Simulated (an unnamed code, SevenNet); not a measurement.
For LiNbO₃ (R-3c, No. 167; start COD 2101178; high-temperature phase), the machine-learned potential SevenNet-l3i5 (trained on PBE and PBE+U data) gives:

equilibrium lattice constant a: 5.271 Å
c axis length: 13.900 Å

Task: What does r²SCAN in the unnamed code (plane waves, PAW) give for the same quantities?

Result: 
- lattice constant a: 5.185 Å (drops by 1.6 %)
- lattice parameter c: 13.689 Å (shrinks by 1.5 %)

Changes are worked out from the printed values.

Unless a cell is named, each level is at its own relaxed cell (SevenNet-l3i5 11.15, r²SCAN 10.62 Å³/atom).

Caveats: the relaxation could not lower the start's symmetry, so the cell can be a saddle point above a distorted one (SevenNet-l3i5, r²SCAN). The unnamed code's density-functional and Hartree–Fock values are scalar-relativistic unless marked +SOC, with PAW data made under PBE.

The unnamed code is an electronic-structure program.
